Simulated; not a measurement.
The parent structure is Cs₂AgBiBr₆ (space group Fm-3m, No. 225; a = 11.477 Å). Axes: x, y, z lie along the cube axes.

The values are results of PBE (PAW; 420 eV plane waves; no spin-orbit coupling), earlier PAW set, not measurements.

Strains are applied to the cell and any free atomic positions relax; under biaxial strain the out-of-plane vector relaxes too.

One change was made to it. Results:

```csv
quantity,base,after
energy relative to the base (free energy F),0 meV/atom,+1.8 meV/atom
smallest direct gap,2.31 eV,2.32 eV
```

Task: Which of these changes matches the shifts?
A. uniaxial strain ε_zz = +0.39 %
B. strain tensor (xx, yy, zz, yz, xz, xy) = (+1.71, +0.72, −1.30, −0.90, −0.90, +0.93) %
C. strain tensor (xx, yy, zz, yz, xz, xy) = (+1.88, +1.91, +0.97, +0.44, −1.18, −0.85) %
D. biaxial strain −4.07 %, plane normal [001], relaxed out of plane
E. uniaxial strain ε_zz = −3.52 %

Result: B, strain tensor (xx, yy, zz, yz, xz, xy) = (+1.71, +0.72, −1.30, −0.90, −0.90, +0.93) %. For comparison, the energy relative to the base in the other runs: biaxial strain −4.07 %, plane normal [001], relaxed out of plane gives +17 meV/atom; uniaxial strain ε_zz = +0.39 % gives +0.1 meV/atom; uniaxial strain ε_zz = −3.52 % gives +5.7 meV/atom; strain tensor (xx, yy, zz, yz, xz, xy) = (+1.88, +1.91, +0.97, +0.44, −1.18, −0.85) % gives +5.7 meV/atom.

With Bi present, leaving out spin-orbit coupling can change the band edges. Whether these cells are dynamically stable was not tested.
